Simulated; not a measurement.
Step 2 of the relaxation of N interstitial in TiSi2 (Fddd), charge 0: positions (Å) and forces (eV/Å). Method: PBE, PAW (plane waves to 420 eV). 4×5×4 shifted k-points, no spin polarisation. The relaxation began from host sites. No random moves were made, so the site's symmetry is held. Other starts of this defect can end lower.

```
49
Lattice="9.6101 0.0000 0.0000 0.0000 8.2645 0.0000 0.0000 0.0000 8.5665" Properties=species:S:1:pos:R:3:forces:R:3 pbc="T T T"
Ti     0.0000     0.0000     4.3432    0.0000    0.0000   -0.5165
Ti     0.0000     4.1323     0.0129    0.0000    0.0000    0.0546
Ti     1.2094     2.0562     6.4292   -0.0437   -0.0540    0.0359
Ti     1.2168     6.2027     2.1485   -0.0659   -0.0048    0.0578
Ti     2.4318    -0.0121    -0.0172   -0.2536   -0.0413    0.0420
Ti     2.3950     4.1281     4.2858    0.0184    0.0021   -0.0016
Ti     3.5867     2.0646     2.1418   -0.0271   -0.0251   -0.0100
Ti     3.6116     6.2007     6.4317   -0.0176   -0.0180   -0.0209
Si    -0.0219     1.4285    -0.0866   -0.4415    1.8869   -1.5498
Si    -0.0007     2.7893     4.2934   -0.0205    0.0567    0.0022
Si     0.0007     5.4752     4.2934    0.0205   -0.0567    0.0022
Si     0.0219     6.8360    -0.0866    0.4415   -1.8869   -1.5498
Si     1.1913     0.7314     2.1694    1.4198    0.7015    2.3041
Si     1.2007     3.4056     2.1436    0.0098   -0.0842   -0.0128
Si     1.2016     4.8559     6.4335    0.0214   -0.0381   -0.0456
Si     1.2191     7.5460     6.4196   -0.0316    0.0794    0.0793
Si     2.4181     1.3482     4.3119    0.1028   -0.0337    0.0643
Si     2.4103     2.8024    -0.0043   -0.0026    0.0010    0.0038
Si     2.4254     5.4788     0.0001    0.0090    0.0015    0.0315
Si     2.4185     6.9202     4.2918   -0.0078    0.0153    0.0029
Si     3.6190     0.7224     6.4267   -0.0121    0.0084   -0.0140
Si     3.6066     3.4207     6.4235    0.0147   -0.0095   -0.0111
Si     3.6074     4.8509     2.1462   -0.0268    0.0150    0.0127
Si     3.6113     7.5373     2.1437   -0.0042   -0.0246   -0.0077
Ti     4.8051     0.0000     4.2807    0.0000    0.0000   -0.0110
Ti     4.8051     4.1323     0.0022    0.0000    0.0000    0.0111
Ti     5.9986     2.0638     6.4317    0.0176    0.0180   -0.0209
Ti     6.0234     6.1999     2.1418    0.0271    0.0251   -0.0100
Ti     7.1783     0.0121    -0.0172    0.2536    0.0413    0.0420
Ti     7.2152     4.1364     4.2858   -0.0184   -0.0021   -0.0016
Ti     8.3933     2.0618     2.1485    0.0659    0.0048    0.0578
Ti     8.4007     6.2083     6.4292    0.0437    0.0540    0.0359
Si     4.8002     1.3533     0.0068    0.0050   -0.0266    0.0112
Si     4.8023     2.7830     4.2874   -0.0044   -0.0067    0.0048
Si     4.8078     5.4815     4.2874    0.0044    0.0067    0.0048
Si     4.8099     6.9112     0.0068   -0.0050    0.0266    0.0112
Si     5.9988     0.7273     2.1437    0.0042    0.0246   -0.0077
Si     6.0027     3.4137     2.1462    0.0268   -0.0150    0.0127
Si     6.0035     4.8438     6.4235   -0.0147    0.0095   -0.0111
Si     5.9912     7.5421     6.4267    0.0121   -0.0084   -0.0140
Si     7.1916     1.3443     4.2918    0.0078   -0.0153    0.0029
Si     7.1847     2.7857     0.0001   -0.0090   -0.0015    0.0315
Si     7.1998     5.4621    -0.0043    0.0026   -0.0010    0.0038
Si     7.1921     6.9163     4.3119   -0.1028    0.0337    0.0643
Si     8.3910     0.7185     6.4196    0.0316   -0.0794    0.0793
Si     8.4085     3.4087     6.4335   -0.0214    0.0381   -0.0456
Si     8.4094     4.8589     2.1436   -0.0098    0.0842   -0.0128
Si     8.4188     7.5331     2.1694   -1.4198   -0.7015    2.3041
N      0.0000     0.0000     1.0089    0.0000    0.0000   -1.4961
```

The cell's energy here lies 0.97 eV above the relaxed end, reached after 8 steps.
